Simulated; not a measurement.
## Surface energy of the (110) face (lowest termination tried) of rutile RuO2 at several levels of theory

No measured value is used here.

```
level (code)     value (J/m²)
---------------  ------------
PBE             1.09
PBEsol          1.32
r²SCAN    (withheld)
```

Question: Complete the blanks.

Answer: 
- r²SCAN, value (J/m²): 1.40

Computed faces are unreconstructed. Each level is taken at its own relaxed cell. The program's density-functional and Hartree–Fock values are scalar-relativistic unless marked +SOC, with PAW data made under PBE.
